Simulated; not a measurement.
## (MgSe)7/(HgSe)7 zinc blende (110) superlattice on MgSe (MgSe held in this type, which need not be the stable form)

A (110) superlattice of 7 layers of MgSe and 7 of HgSe (both in the zinc blende type), in-plane lattice that of MgSe; the cell holds Mg7Se14Hg7 (MgSe held in this type, which need not be the stable form).

Method: PBE (plane waves to 420 eV, PAW). Spin–orbit coupling is left out; with elements this heavy it can move edges by tenths of an eV. Its k-point mesh 7×5×1, Fermi–Dirac width 0.01 eV.

| Item | Value |
|---|---|
| period | 30.95 Å |
| in-plane lattice vector | 4.239 Å |
| strain of bulk HgSe held on this lattice, in plane and along the normal | -4.24 %, then +4.17 % |
| PBE gap of the superlattice over the mesh and listed points off it | under 0.05 eV |

```xyz
28
Lattice="4.2393 0.0000 0.0000 0.0000 5.9949 0.0000 0.0000 0.0000 30.9488" Properties=species:S:1:pos:R:3 pbc="T T T"
Mg     0.0000    -0.0339     0.0097
Se     2.1196     1.4334     0.0675
Mg     2.1196     2.9730     2.1493
Se     0.0000     4.4623     2.1338
Mg     0.0000    -0.0341     4.2574
Se     2.1196     1.4637     4.2619
Mg     2.1196     2.9644     6.3789
Se     0.0000     4.4624     6.3789
Mg     0.0000    -0.0341     8.5003
Se     2.1196     1.4637     8.4958
Mg     2.1196     2.9730    10.6084
Se     0.0000     4.4623    10.6240
Mg     0.0000    -0.0339    12.7480
Se     2.1196     1.4334    12.6902
Hg     2.1196     2.9520    14.9122
Se     0.0000     4.5848    14.9398
Hg     0.0000    -0.0201    17.2417
Se     2.1196     1.5997    17.2426
Hg     2.1196     2.9796    19.5424
Se     0.0000     4.6024    19.5500
Hg     0.0000    -0.0149    21.8533
Se     2.1196     1.6087    21.8533
Hg     2.1196     2.9796    24.1642
Se     0.0000     4.6024    24.1566
Hg     0.0000    -0.0201    26.4649
Se     2.1196     1.5997    26.4639
Hg     2.1196     2.9520    28.7944
Se     0.0000     4.5848    28.7668
```
